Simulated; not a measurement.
Band offset of GaP/ZnS (10-10) on GaP by the potential line-up, from a (10-10) superlattice of 4 layers of GaP and 4 of ZnS (both in the wurtzite type), in-plane lattice that of GaP; the cell holds Ga8P8Zn8S8 (GaP and ZnS held in this type, which need not be the stable form). Offsets are the edge of ZnS less that of GaP.

Values marked by level come from PBE (plane waves to 420 eV, PAW); HSE06 (plane waves to 420 eV, PAW); HSE06 with spin-orbit coupling (plane waves to 420 eV, PAW). Geometries and values that name no level are of the first. Values not marked SOC have no spin–orbit coupling; PBE gaps are too small against experiment. Its k-point mesh 6×4×1, Fermi–Dirac width 0.01 eV. HSE06 ran on meshes of its own (5×3×3, 4×3×3, 4×3×1); its edges and gaps are taken over the mesh and over extra points off it, mostly where PBE has its edges.

```
quantity (eV)                                          GaP    ZnS
---------------------------------------------------  -----  -----
valence edge over the bulk's mean potential (HSE06)  3.039  1.401
conduction edge over the same (HSE06)                5.115  4.539
```

In the superlattice the mean electrostatic potential energy in ZnS lies +0.500 eV against that in GaP (PBE).

Task: Work out the offsets and the type of alignment.

Result: Valence: 1.401 − (3.039) + (+0.500) = -1.14 eV. Conduction: 4.539 − (5.115) + (+0.500) = -0.08 eV. By these values the junction is type II (staggered), but only just: the conduction offset is so small that the PBE line-up, used here with HSE06 edges, can't settle it against type I.
